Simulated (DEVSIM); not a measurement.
Device: Schottky contact on n-type GaP, at 300 K.

| layer (left to right) | material | thickness (μm) | Nd (cm⁻³) | τn (s) | τp (s) |
|---|---|---|---|---|---|
| 1 | GaP | 1.10 | 1.6e17 | 1.5e-7 | 1.5e-7 |

Left contact: Schottky, work function 4.92 eV, emission velocity 4.4e6 cm/s. Right contact: ohmic. Voltage is applied to the left contact. Recombination: SRH at mid-gap, radiative. Mobility is constant in doping.

This is a model device: material constants are rounded textbook-type values typed into the input, and sizes, dopings and lifetimes were drawn at random. Values at 300 K; Nc and Nv go as T^1.5, mobilities as T to minus their exponent, the gap by Varshni's rule with the affinity fixed.

| parameter | GaP |
|---|---|
| gap (eV) | 2.26 |
| affinity (eV) | 3.8 |
| permittivity | 11.1 |
| Nc (cm⁻³) | 1.8e19 |
| Nv (cm⁻³) | 1.9e19 |
| μn (cm²/Vs) | 250 |
| μp (cm²/Vs) | 150 |
| T exponent of μn | 1.6 |
| T exponent of μp | 1.98 |
| B (cm³/s) | 1e-13 |
| Varshni α (eV/K) | 0.00058 |
| Varshni β (K) | 372 |

DEVSIM, 1D drift-diffusion, Boltzmann statistics, complete ionisation; no tunnelling, impact ionisation, image-force lowering or self-heating. Metal contacts follow the ideal Schottky-Mott rule: no Fermi-level pinning, no interface dipoles.

The temperature was swept, all else fixed.

| temperature (K) | dark forward voltage at 100 A/cm² (V) | dark forward voltage at 1 A/cm² (V) | largest field in the device at zero bias (V/cm) | potential step across the device at zero bias (V) |
|---|---|---|---|---|
| 250 | 0.878 | 0.776 | 230000 | 1.024 |
| 300 | 0.824 | 0.701 | 220000 | 0.998 |
| 350 | 0.769 | 0.625 | 220000 | 0.971 |
| 400 | 0.713 | 0.548 | 220000 | 0.942 |
| 450 | 0.656 | 0.471 | 210000 | 0.913 |
| 500 | 0.599 | 0.393 | 210000 | 0.883 |

From the first row to the last the dark forward voltage at 100 A/cm² goes from 0.878 to 0.599. From the first row to the last the dark forward voltage at 1 A/cm² goes from 0.776 to 0.393.
